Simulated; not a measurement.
Consider a periodic stack without vacuum, rock-salt MgO (1 1 1) on beta Ga2O3 (-2 0 1) (film strained to the substrate, faces as cut): substrate slab Ga12O18, film Mg15O12, surface cells [[-2, -1], [-1, -1]] and [[0, -1], [3, -2]], film strained by -4.2 and +2.5 %, faces Ga/Ga and Mg/Mg as cut (like faces can put a slab off its formula). Its start:

```yaml
crystal:
  lattice:
    - [3.08342, 0.00000, 0.00037]
    - [1.54171, 7.48293, -0.07659]
    - [-1.53786, -1.54124, 26.72418]
  atoms:
    - { symbol: Ga, position: [0.64424, 0.87859, 0.17052] }
    - { symbol: Ga, position: [0.59023, 0.84808, 0.03308] }
    - { symbol: Ga, position: [0.95912, 0.18324, 0.10424] }
    - { symbol: Ga, position: [0.28042, 0.53741, 0.10056] }
    - { symbol: Ga, position: [0.94045, 0.46212, 0.34820] }
    - { symbol: Ga, position: [0.89265, 0.42376, 0.21232] }
    - { symbol: Ga, position: [0.25905, 0.75849, 0.28078] }
    - { symbol: Ga, position: [0.57463, 0.12696, 0.28025] }
    - { symbol: Ga, position: [0.23494, 0.04874, 0.52705] }
    - { symbol: Ga, position: [0.18378, 0.01579, 0.39059] }
    - { symbol: Ga, position: [0.54712, 0.35891, 0.45994] }
    - { symbol: Ga, position: [0.86923, 0.71161, 0.45622] }
    - { symbol: O, position: [0.52002, 0.10032, 0.14347] }
    - { symbol: O, position: [0.71994, 0.61732, 0.05988] }
    - { symbol: O, position: [0.38470, 0.29419, 0.06308] }
    - { symbol: O, position: [0.85554, 0.42804, 0.14124] }
    - { symbol: O, position: [0.04406, 0.96777, 0.05951] }
    - { symbol: O, position: [0.19350, 0.75697, 0.14722] }
    - { symbol: O, position: [0.81838, 0.67731, 0.31855] }
    - { symbol: O, position: [0.01477, 0.21003, 0.24333] }
    - { symbol: O, position: [0.67866, 0.88012, 0.24159] }
    - { symbol: O, position: [0.15385, 0.00687, 0.32000] }
    - { symbol: O, position: [0.34258, 0.54484, 0.23346] }
    - { symbol: O, position: [0.49270, 0.33862, 0.32901] }
    - { symbol: O, position: [0.10510, 0.28468, 0.50352] }
    - { symbol: O, position: [0.30870, 0.79428, 0.41787] }
    - { symbol: O, position: [0.97579, 0.46343, 0.42024] }
    - { symbol: O, position: [0.44423, 0.60279, 0.49862] }
    - { symbol: O, position: [0.63582, 0.13629, 0.41524] }
    - { symbol: O, position: [0.78252, 0.92811, 0.50081] }
    - { symbol: Mg, position: [0.43369, 0.69576, 0.57468] }
    - { symbol: Mg, position: [0.77848, 0.03531, 0.60476] }
    - { symbol: Mg, position: [0.10171, 0.36940, 0.58534] }
    - { symbol: Mg, position: [0.57315, 0.51937, 0.68046] }
    - { symbol: Mg, position: [0.91474, 0.84235, 0.68662] }
    - { symbol: Mg, position: [0.24350, 0.18686, 0.68804] }
    - { symbol: Mg, position: [0.71898, 0.32233, 0.77800] }
    - { symbol: Mg, position: [0.05511, 0.65023, 0.77785] }
    - { symbol: Mg, position: [0.38726, 0.98714, 0.77851] }
    - { symbol: Mg, position: [0.86365, 0.12652, 0.87154] }
    - { symbol: Mg, position: [0.20147, 0.44970, 0.87318] }
    - { symbol: Mg, position: [0.53269, 0.78530, 0.86846] }
    - { symbol: Mg, position: [0.01059, 0.92682, 0.95585] }
    - { symbol: Mg, position: [0.37013, 0.25703, 0.98421] }
    - { symbol: Mg, position: [0.68818, 0.58020, 0.96503] }
    - { symbol: O, position: [0.00402, 0.60940, 0.63177] }
    - { symbol: O, position: [0.34293, 0.94625, 0.64579] }
    - { symbol: O, position: [0.67348, 0.28027, 0.64056] }
    - { symbol: O, position: [0.14612, 0.42232, 0.73031] }
    - { symbol: O, position: [0.48382, 0.74791, 0.73133] }
    - { symbol: O, position: [0.81563, 0.08647, 0.73353] }
    - { symbol: O, position: [0.29131, 0.22300, 0.82436] }
    - { symbol: O, position: [0.62707, 0.55158, 0.82407] }
    - { symbol: O, position: [0.95933, 0.88709, 0.82319] }
    - { symbol: O, position: [0.43902, 0.02140, 0.91394] }
    - { symbol: O, position: [0.77063, 0.35485, 0.91957] }
    - { symbol: O, position: [0.10427, 0.68757, 0.91419] }
```

The start was prepared with a machine-learned potential, and the result is one local minimum, with the in-plane cell held and forces under 0.04 eV/Å; the film can end far from its bulk form.

Computed with PBE (plane waves to 420 eV, PAW). Scalar-relativistic, without spin–orbit coupling; the runs are not spin-polarised; PBE gaps are too small against experiment. Its k-point mesh 8×3×1, Fermi–Dirac width 0.05 eV.

Task: Predict the relaxed interface.

Result: 
```
Property                                                                                    Value
--------------------------------------------------------------------------------  ---------------
interface area                                                                            23.1 Å²
period                                                                                    27.88 Å
gaps between the outermost planes at the two interfaces                           1.44 and 0.04 Å
Ga–Mg contacts across the interfaces within 1.22 times the sum of covalent radii   7, mean 2.85 Å
Mg–O contacts across the interfaces within 1.22 times the sum of covalent radii    5, mean 2.07 Å
```
